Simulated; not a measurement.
BaAl4 (I4/mmm, No. 139), treated with LDA (plane waves, PAW).

Input:

Input:
```yaml
crystal:
  lattice:
    - [-2.265, 2.265, 5.55]
    - [2.265, -2.265, 5.55]
    - [2.265, 2.265, -5.55]
  atoms:
    - { symbol: Ba, position: [0.0, 0.0, 0.0] }
    - { symbol: Al, position: [0.75, 0.25, 0.5] }
    - { symbol: Al, position: [0.25, 0.75, 0.5] }
    - { symbol: Al, position: [0.38, 0.38, 0.0] }
    - { symbol: Al, position: [0.62, 0.62, 0.0] }
basis:
  ecutwfc: 520
  ecutrho_ratio: 4
  xc_grid: 2
kpoints:
  mp_grid: { grid: [18, 18, 18] }
hamiltonian:
  xc: lda
  dispersion: none
  pseudopotentials: { kind: paw }
scf:
  occupations: { method: fermi_dirac, width: 0.05 }
  convergence: { dr2_threshold: 0.0000000005 }
output:
  forces: true
  stress: true
  eigenvalues: true
```

Problem. How many irreducible k-points, plane waves at Γ does the program set up, and what pressure does the run end with?

Solution. 480 irreducible k-points, 3073 plane waves at Γ; P = -0.98 GPa, so the cell is stretched on average and its volume would shrink at this level.

The run printed, among other lines:

```
Crystal: 5 atoms, lattice volume = 113.891 Å³
Basis set: ecut = 520 eV, 3073 PW (Γ), FFT grids on a1+a3, a2+a3, a3, exchange–correlation on 72×72×96 points (8 copies of the dense FFT grid, shifted against one another)
Bands: 16, of which v1, the nominal top of the filled ones, is band 11 counted from 1 (10 counted from 0)
Symmetry: 16 space group operations
Space group: I4/mmm (ITA 139), of the structure as read, at distance tolerance 4.8e-5 Å
k-points: 480 of 5832
Functional: x = slater, c = lda
SCF iter   1: F=—  HF=-7832.455160 eV  |F-HF|=—  |Δ(HF+E_count)|=         —  Δρ=3.10e-3  dr2=1.05e-2
SCF iter   2: F=—  HF=-7832.452546 eV  |F-HF|=—  |Δ(HF+E_count)|=   2.61e-3  Δρ=1.80e-3  dr2=3.78e-3
  ...
SCF iter   6: F=—  HF=-7832.451287 eV  |F-HF|=—  |Δ(HF+E_count)|=   1.52e-7  Δρ=2.28e-6  dr2=1.22e-8
SCF iter   7: F=-7832.451287 eV  HF=-7832.451287 eV  |F-HF|=1.78e-10  |Δ(HF+E_count)|=   2.63e-9  Δρ=3.28e-7  dr2=2.81e-10
SCF 1 converged in 7 iterations: F = -7832.451287 eV  dr2 = 2.81e-10
SCF converged after 7 iterations
Free energy (F): -7832.451287 eV
Internal energy: -7832.439877 eV  (E = F + TS)
E sigma→0 (E₀):  -7832.445582 eV
Fermi energy:    7.398781 eV
--- Stress (GPa, compression-positive) ---
       -1.234952       0.000000      -0.000000
        0.000000      -1.234952       0.000000
       -0.000000       0.000000      -0.460652
  P = ⅓ Tr σ = -0.9769 GPa (-9.769 kbar)
```

The PAW data were made under PBE.

Note: cell and atoms aren't relaxed at this level (pressure -1.0 GPa).
